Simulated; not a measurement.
**Effect of tensor shear ε_xz = +1.39 % on ZrO2**

Consider ZrO$_{2}$ (space group Pca2_1, No. 29; a = 5.3238 Å, b = 5.0981 Å, c = 5.1281 Å). Axes: x, y, z lie along a, b, c of the conventional cell.

The change: a pure shear with ε_xz = ε_zx = 0.0139, atoms relaxed at fixed cell.

The values are results of PBE (PAW; 420 eV plane waves; no SOC), not measurements. Settings: 5×5×5 k-points, 0.05 eV Fermi–Dirac smearing.

- Volume per atom: 11.60 Å³ (base 11.60 Å³)
- Space group: Pc (No. 7) (base Pca2_1 (No. 29))
- Shortest interatomic distance: 2.041 Å (base 2.045 Å)
- Energy relative to the base (free energy F): +1.9 meV/atom
- Band gap: 3.84 eV (base 3.86 eV)
- Gap character: indirect, Γ → k = (0.200, 0.400, -0.400) in the run's primitive reciprocal basis
- Valence-band top at Γ (three highest levels, from the VBM): 0.00, -0.13, -0.26 eV (base 0.00, -0.12, -0.25 eV)
- Largest internal atomic displacement: 0.016 Å
- Stress (xx, yy, zz, yz, xz, xy; compression positive): (0.33, 0.23, 0.29, 0.00, -1.91, 0.00) GPa

The cells carry an imposed strain or load. Stability against distortions was not tested. This is not the structure that ZrO2 has at room temperature and ambient pressure. Labels are those of the standard path for the cell's own space group.
